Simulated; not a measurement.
## zinc-blende GaSb (0 0 1) on cubic CsPbBr3 (0 0 1) (film strained to the substrate, started from cuts of the bulks and a machine-learned relaxation; nearly gapless at this level, with 0.02 eV by band count on the k-point mesh; slabs Cs2Pb3Br8 and Ga8Sb8, which can lie off the formulas)

A periodic stack without vacuum, zinc-blende GaSb (0 0 1) on cubic CsPbBr3 (0 0 1) (film strained to the substrate, started from cuts of the bulks and a machine-learned relaxation; nearly gapless at this level, with 0.02 eV by band count on the k-point mesh; slabs Cs2Pb3Br8 and Ga8Sb8, which can lie off the formulas): substrate slab Cs2Pb3Br8, film Ga8Sb8, surface cells [[0, 1], [-1, 0]] and [[0, -1], [2, 1]], film strained by -3.4 and -3.4 %, outermost planes BrPb/BrPb and Sb/Ga as cut, which need not be the usual terminations and can put a slab off its formula.

The start was prepared with a machine-learned potential, and the result is one local minimum, with the in-plane cell held and forces under 0.04 eV/Å; the film can end far from its bulk form.

The numbers are results of PBE (plane waves to 420 eV, PAW), not measurements. Spin–orbit coupling is left out; the runs are not spin-polarised. Its k-point mesh 4×4×1, Fermi–Dirac width 0.05 eV.

```
Item                                                                                                              Result
--------------------------------------------------------------------------------  --------------------------------------
interface area                                                                                                   36.0 Å²
period                                                                                                           29.52 Å
heights between the nearest atoms of the two slabs at the two interfaces                                 2.84 and 2.39 Å
Br–Ga contacts across the interfaces within 1.22 times the sum of covalent radii                          2, mean 2.63 Å
Pb–Sb contacts across the interfaces within 1.22 times the sum of covalent radii                          1, mean 3.12 Å
two interfaces                                                                    unlike, so that offsets are their mean
```

```
CELL_PARAMETERS angstrom
      5.99879     0.00242     0.12176
      0.00176     5.99649    -0.21464
      0.57656    -0.50926    29.57023
ATOMIC_POSITIONS crystal
  Cs 0.99098 0.93781 0.16545
  Pb 0.48796 0.36782 0.03537
  Br 0.99153 0.37746 0.03220
  Br 0.46909 0.86272 0.02962
  Br 0.46808 0.39345 0.12916
  Cs 0.87730 0.96426 0.38754
  Pb 0.46775 0.45230 0.25638
  Br 0.96950 0.45430 0.23681
  Br 0.47641 0.94722 0.23692
  Br 0.45661 0.47378 0.35023
  Pb 0.38127 0.50054 0.47689
  Br 0.87858 0.48061 0.45900
  Br 0.36588 0.98386 0.45823
  Ga 0.55509 0.80027 0.73364
  Ga 0.04001 0.28948 0.74362
  Ga 0.05868 0.77790 0.62952
  Ga 0.58019 0.25679 0.62959
  Ga 0.60865 0.94388 0.94684
  Ga 0.90702 0.24186 0.94868
  Ga 0.04256 0.81490 0.84667
  Ga 0.51771 0.34081 0.84702
  Sb 0.29412 0.04718 0.68531
  Sb 0.82437 0.51719 0.68536
  Sb 0.75897 0.93113 0.57308
  Sb 0.41491 0.59060 0.58136
  Sb 0.26773 0.09238 0.90228
  Sb 0.77680 0.58351 0.90243
  Sb 0.77637 0.05135 0.79669
  Sb 0.29587 0.56665 0.79010
```
